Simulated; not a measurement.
Consider interstitial H in silicon with all lengths changed by +1 %, charge state +1. The step: a concerted move, in which H travels most; the atom moves 1.93 Å along (0.00, 0.25, 0.25) of the unit cell; the moving atom starts with neighbours 2 Si at 1.61 Å and ends with 2 Si at 1.61 Å. DFT values are from the program (plane-wave PAW, 420 eV unless said) in a cell of 64 host sites, spin-restricted, static, with no finite-size correction. The charge state is imposed; whether it is stable for some Fermi level was not computed. Sites that were not tried may lie lower. For the PBE band: the saddle point's order was not checked, and it lies on a symmetry element of the cell, where a band can be held.

```tsv
Level	Forward barrier (eV)	Cost of the band or of the saddle's single point
CHGNet universal potential (has no charge state), its own band	0.65	-
PBE, a 2×2×2 k-point mesh shifted by half a step, band relaxed	0.51	roughly 40 core-minutes
PBE, a 3×3×3 k-point mesh shifted by half a step, same geometries	0.51	very roughly 4 core-minutes
```

The program is a quantum-chemistry and plane-wave code.
